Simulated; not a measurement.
A computed series for CdI2: response to strain

The parent structure is CdI$_{2}$ in the CdI2 type structure (space group P-3m1, No. 164; layered, stacked along the Cartesian z axis).

```xyz
3
Lattice="4.2422 0.0000 0.0000 -2.1211 3.6738 0.0000 0.0000 0.0000 6.8225" Properties=species:S:1:pos:R:3 pbc="T T T"
Cd     0.0000     0.0000     0.0000
I      0.0000     2.4492     1.7302
I      2.1211     1.2246     5.0923
```

Cartesian axes are those of the cell as printed.

Strains are applied to the cell and any free atomic positions relax.

The values are results of PBE-D3(BJ), no spin-orbit coupling, not measurements. Band edges are the extremes found on a Γ-centred 9×9×5 mesh and along the standard path, not refined between those points. Gap changes of a few hundredths of an eV, and jumps of an edge from one k-point to another, can therefore partly reflect the sampling.

```csv
case,band gap,volume per atom,gap character,smallest direct gap
base,2.30 eV,35.44 Å³,–,2.57 eV
tensor shear ε_xz = +0.57 %,2.28 eV,35.44 Å³,"indirect, k = (0.111, -0.111, -0.200) in the run's primitive reciprocal basis → k = (0.444, 0, -0.400) in the run's primitive reciprocal basis",2.57 eV
tensor shear ε_xz = +1.71 %,2.26 eV,35.43 Å³,"indirect, X → k = (0.444, 0, -0.400) in the run's primitive reciprocal basis",2.56 eV
tensor shear ε_xz = +1.43 %,___,35.44 Å³,"indirect, k = (0.111, -0.111, -0.200) in the run's primitive reciprocal basis → k = (0.444, 0, -0.400) in the run's primitive reciprocal basis",2.57 eV
tensor shear ε_xz = +2.00 %,2.26 eV,35.43 Å³,"indirect, X → k = (0.444, 0, -0.400) in the run's primitive reciprocal basis",2.56 eV
tensor shear ε_xz = +1.14 %,2.28 eV,35.44 Å³,"indirect, k = (0.111, -0.111, -0.200) in the run's primitive reciprocal basis → k = (0.444, 0, -0.400) in the run's primitive reciprocal basis",2.57 eV
tensor shear ε_xz = +0.29 %,2.30 eV,35.44 Å³,"indirect, k = (0.111, -0.111, -0.200) in the run's primitive reciprocal basis → k = (0.444, 0, -0.400) in the run's primitive reciprocal basis",2.57 eV
tensor shear ε_xz = +0.86 %,2.28 eV,35.44 Å³,"indirect, k = (0.111, -0.111, -0.200) in the run's primitive reciprocal basis → k = (0.444, 0, -0.400) in the run's primitive reciprocal basis",2.57 eV
```

**Question.** Complete the table.

**Answer.** 
- tensor shear ε_xz = +1.43 %, band gap: 2.27 eV

Spin-orbit coupling, missing from the scalar runs, can matter with I. No phonon test of stability was made. Labels are those of the standard path for the cell's own space group, which is P-1 for the sheared cells, so X is not a label of the hexagonal parent's zone.
